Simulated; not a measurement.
A structure of zinc-blende ZnS (1 1 1) on silicon (1 1 1) (film strained to the substrate, started from cuts of the bulks and a machine-learned relaxation; slabs Si10 and S4Zn4, which can lie off the formulas) off equilibrium:

```xyz
18
Lattice="3.8679 0.0000 0.0009 1.9339 3.3497 -0.0005 -0.7991 -0.8455 29.0884" Properties=species:S:1:pos:R:3 pbc="T T T"
Si     2.4460     3.1053     1.8840
Si     4.3804     2.0016     1.1195
Si     2.4263     0.8404     5.0264
Si     2.4269     3.0759     4.2384
Si     4.3548     1.9490     8.1760
Si     2.4216     0.8333     7.3884
Si     0.4857    -0.2842    11.3313
Si     4.3524     1.9474    10.5450
Si     2.4777     0.9649    14.6960
Si     0.5046    -0.2539    13.6825
S      4.2913     1.3613    16.1713
S      2.4022     2.4760    19.3446
S      2.4076     0.2716    22.5001
S      4.3335     1.3851    25.6290
Zn     4.3287     1.3496    18.5350
Zn     2.4073     2.5022    21.6965
Zn     2.4035     0.2738    24.8291
Zn     4.2897     1.3111    27.9875
```

These are PBE (plane waves to 420 eV, PAW) values and carry that method's errors. No spin–orbit coupling; the runs are not spin-polarised. Its k-point mesh 7×7×1, Fermi–Dirac width 0.05 eV.

**Question.** What forces act on the atoms (eV/Å, in the order given), and what is the pressure?

**Answer.** 
```csv
atom,Fx,Fy,Fz
Si1,-0.003,0.162,0.045
Si2,0.057,-0.169,-0.078
Si3,-0.016,0.007,-0.025
Si4,0.089,0.032,0.206
Si5,0.013,0.010,-0.005
Si6,0.011,0.001,0.038
Si7,0.028,-0.098,-0.075
Si8,0.005,-0.005,-0.087
Si9,0.089,-0.217,-0.273
Si10,0.187,0.297,0.132
S11,-0.210,0.068,0.556
S12,-0.062,-0.061,0.189
S13,-0.011,-0.026,0.076
S14,0.085,0.020,0.474
Zn15,-0.032,0.054,-0.227
Zn16,-0.003,-0.003,-0.247
Zn17,-0.022,-0.019,-0.119
Zn18,-0.205,-0.053,-0.580
```

Pressure: -0.99 GPa.
